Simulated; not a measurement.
Consider Au in the fcc (Cu type) structure (space group Fm-3m, No. 225; a = 4.125 Å; relaxed with 0.1 eV smearing). Axes: x, y, z lie along the cube axes.

Calculations: r2SCAN (PAW, no spin-orbit coupling).

Before the change:

The volume per atom is 17.54 Å³.

Modification: biaxial strain +0.42 %, plane normal [111], relaxed out of plane (Cartesian); in-plane vectors clamped, the third vector and the atoms free.

Q: Predict the new in-plane stress.

A: The mean in-plane stress (compression positive) amounts to -0.4 GPa.

Q: How does this affect the volume per atom?

A: The volume per atom grows by 0.03 Å³ (17.54 Å³ → 17.57 Å³).

Whether these cells are dynamically stable was not tested.
